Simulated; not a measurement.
The structure below was relaxed with plane-wave PAW DFT at the PBEsol level (unnamed code 420 eV), no spin-orbit coupling.

```
MgSe
1.0
    0.00000     2.96835     2.96835
    2.96835     0.00000     2.96835
    2.96835     2.96835     0.00000
Se Mg
1 1
Direct
  0.75000   0.75000   0.75000
  0.00000   0.00000   0.00000
```

**Question.** Find the space group and the Wyckoff positions.

**Answer.** Space group F-43m (No. 216); a = b = c = 5.9367 Å, α = β = γ = 90.00°

```tsv
atom	site	symmetry	x	y	z
Se	4c	-43m	0.2500	0.2500	0.2500
Mg	4a	-43m	0.0000	0.0000	0.0000
```

**Question.** Describe the coordination.

**Answer.** The crystal has 8 atoms in its conventional cell. Conventional cell: a = 5.9367 Å, b = 5.9367 Å, c = 5.9367 Å, α = 90.00°, β = 90.00°, γ = 90.00°. Se has 4 Mg at 2.571 Å (tetrahedral). Mg is surrounded by 4 Se at 2.571 Å (tetrahedral). (Neighbours: up to the widest gap in distance over summed covalent radii, below 1.35, at either atom; cation-cation and far metal-metal contacts left out.)

No phonon test of stability was made. The cell was made from BeSe by this change: Be → Mg; the result is a model cell, its experimental status unchecked. This is not the structure that MgSe has at room temperature and ambient pressure.
